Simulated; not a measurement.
## Refining one setting for a (001) slab of CaF2 (cut from a parent of space group no. 225; 12 atoms in the cell)

```yaml
crystal:
  lattice:
    - [3.90044, 0.00000, 0.00000]
    - [-3.90044, 3.90044, 0.00000]
    - [0.00000, 0.00000, 19.65310]
  atoms:
    - { symbol: Ca, position: [0.96644, 0.97690, 0.47312] }
    - { symbol: Ca, position: [0.95025, 0.47518, 0.32205] }
    - { symbol: Ca, position: [0.03324, 0.00993, 0.74573] }
    - { symbol: Ca, position: [0.98308, 0.50230, 0.60493] }
    - { symbol: F, position: [0.52685, 0.50726, 0.40091] }
    - { symbol: F, position: [0.49933, 0.99934, 0.38778] }
    - { symbol: F, position: [0.55587, 0.02860, 0.24716] }
    - { symbol: F, position: [0.51285, 0.51714, 0.25899] }
    - { symbol: F, position: [0.49159, 0.49276, 0.68082] }
    - { symbol: F, position: [0.50413, 0.00609, 0.67357] }
    - { symbol: F, position: [0.48910, 0.98870, 0.53451] }
    - { symbol: F, position: [0.48728, 0.49581, 0.53009] }
```

Method of the run: PBE, PAW files (plane waves).

The starting cell comes from a database of computed structures (which also holds hypothetical and non-ambient phases and stackings), without a prior relaxation at this level. The slab is cut from that crystal, and its faces are unrelaxed. Its atoms were displaced at random. Spin polarisation is off, though cut faces can carry moments; the slab is polar (one face ends in F, the other in Ca) and shows no gap, unlike bulk CaF2, a wide-gap insulator. In the base run, forces exceed 1 eV/Å. Without a gap this mesh is coarse (it stands for a supercell whose shortest in-plane vector is 16 Å).

Held fixed: kpoints.mp_grid.grid = 5 4 1; hamiltonian.xc = pbe; hamiltonian.pseudopotentials = {kind: paw} (the program's default PAW files); scf.occupations.method = methfessel_paxton; scf.occupations.width = 0.1 eV; efield.axis = 3; efield.dipole_correction = true.

ΔF is the free energy per atom less that of the last row (10).

```tsv
basis.ecutrho_ratio	ΔF (meV/atom)	largest force (eV/Å)	iterations
2	-3.0	3.898	29
4	0.01	3.898	32
5	0.00	3.898	31
6	0.00	3.898	28
10	0.00	3.898	27
```

Largest force within 0.01 eV/Å of the last row: from basis.ecutrho_ratio = 2 on, the coarsest one. The value it settles on is 3.898 eV/Å at this level of theory and with the other settings as held.

Energy within 0.5 meV/atom of the last row: from basis.ecutrho_ratio = 4 on; the one before it is off by 3.0 meV/atom.

Left out of this page: 3 runs of the series unsound by tests on forces, stress, charge or solver warnings; 1 run of the series stopped by limits of time or memory.

Keys are those of the program.
